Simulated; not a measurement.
A geometry from early in the relaxation of the (0001) surface of wurtzite GaN, Ga-terminated, 2x2 with 3 NH2 on 4 top atoms (bottom of the slab: 3 H on 4 bottom sites).

Host crystal: wurtzite GaN, with a band gap (PBE, scalar-relativistic without spin-orbit coupling).

```xyz
52
Lattice="6.4370 0.0000 0.0000 -3.2185 5.5746 0.0000 0.0000 0.0000 31.0000" Properties=species:S:1:pos:R:3 pbc="T T T"
N      1.6092     0.9291     9.2188
N      4.8277     0.9291     9.2188
N      0.0000     3.7164     9.2188
N      3.2185     3.7164     9.2188
Ga     0.0000     1.8582     9.8651
Ga     3.2185     1.8582     9.8651
Ga    -1.6092     4.6455     9.8651
Ga     1.6092     4.6455     9.8651
N      0.0000     1.8582    11.8403
N      3.2185     1.8582    11.8403
N     -1.6092     4.6455    11.8403
N      1.6092     4.6455    11.8403
Ga     1.6092     0.9291    12.4866
Ga     4.8277     0.9291    12.4866
Ga     0.0000     3.7164    12.4866
Ga     3.2185     3.7164    12.4866
N      1.6092     0.9291    14.4619
N      4.8277     0.9291    14.4619
N      0.0000     3.7164    14.4619
N      3.2185     3.7164    14.4619
Ga     0.0000     1.8582    15.1082
Ga     3.2185     1.8582    15.1082
Ga    -1.6092     4.6455    15.1082
Ga     1.6092     4.6455    15.1082
N      0.0000     1.8582    17.0834
N      3.2185     1.8582    17.0834
N     -1.6092     4.6455    17.0834
N      1.6092     4.6455    17.0834
Ga     1.6092     0.9291    17.7297
Ga     4.8277     0.9291    17.7297
Ga     0.0000     3.7164    17.7297
Ga     3.2185     3.7164    17.7297
N      1.6092     0.9291    19.7050
N      4.8277     0.9291    19.7050
N      0.0000     3.7164    19.7050
N      3.2185     3.7164    19.7050
Ga     0.0000     1.8582    20.3513
Ga     3.2185     1.8582    20.3513
Ga    -1.6092     4.6455    20.3513
Ga     1.6092     4.6455    20.3513
H      1.6092     0.9291     8.1387
H      4.8277     0.9291     8.1387
H      0.0000     3.7164     8.1387
N      0.0000     1.8582    22.2812
H      0.8200     1.8582    22.8612
H     -0.8200     1.8582    22.8612
N      3.2185     1.8582    22.2812
H      4.0385     1.8582    22.8612
H      2.3985     1.8582    22.8612
N     -1.6092     4.6455    22.2812
H     -0.7892     4.6455    22.8612
H     -2.4292     4.6455    22.8612
```

Model: 52-atom slab, 14.7 Å thick at the start with caps and adatoms, 4x4x1 mesh, Fermi-Dirac 0.025 eV, dipole correction, one frame; no symmetry held; no spin, no spin-orbit, no U.

**Question.** Which of the free atoms feel forces over three tenths of the largest in PBE, and what are they? Held atoms (counted from 1): 9, 10, 11, 12, 13, 14, 15, 16.

**Answer.** 

```json
[
 {"atom": "Ga6", "Fx (eV/Å)": "0.00", "Fy": "1.99", "Fz": "-0.53"},
 {"atom": "Ga7", "Fx (eV/Å)": "-1.72", "Fy": "-0.99", "Fz": "-0.53"},
 {"atom": "Ga8", "Fx (eV/Å)": "1.72", "Fy": "-0.99", "Fz": "-0.53"},
 {"atom": "H41", "Fx (eV/Å)": "0.00", "Fy": "0.00", "Fz": "1.89"},
 {"atom": "H42", "Fx (eV/Å)": "0.00", "Fy": "0.00", "Fz": "1.89"},
 {"atom": "H43", "Fx (eV/Å)": "0.00", "Fy": "0.00", "Fz": "1.89"},
 {"atom": "N1", "Fx (eV/Å)": "0.00", "Fy": "0.00", "Fz": "-1.51"},
 {"atom": "N2", "Fx (eV/Å)": "0.00", "Fy": "0.00", "Fz": "-1.51"},
 {"atom": "N3", "Fx (eV/Å)": "0.00", "Fy": "0.00", "Fz": "-1.51"},
 {"atom": "Ga39", "Fx (eV/Å)": "0.00", "Fy": "0.20", "Fz": "1.50"},
 {"atom": "Ga40", "Fx (eV/Å)": "0.00", "Fy": "0.00", "Fz": "-1.31"},
 {"atom": "Ga37", "Fx (eV/Å)": "0.26", "Fy": "-0.22", "Fz": "1.16"},
 {"atom": "Ga38", "Fx (eV/Å)": "-0.26", "Fy": "-0.22", "Fz": "1.16"},
 {"atom": "N44", "Fx (eV/Å)": "-0.01", "Fy": "-0.11", "Fz": "-0.97"},
 {"atom": "N47", "Fx (eV/Å)": "0.01", "Fy": "-0.11", "Fz": "-0.97"},
 {"atom": "N50", "Fx (eV/Å)": "0.00", "Fy": "-0.15", "Fz": "-0.95"},
 {"atom": "N4", "Fx (eV/Å)": "0.00", "Fy": "0.00", "Fz": "0.66"}
]
```
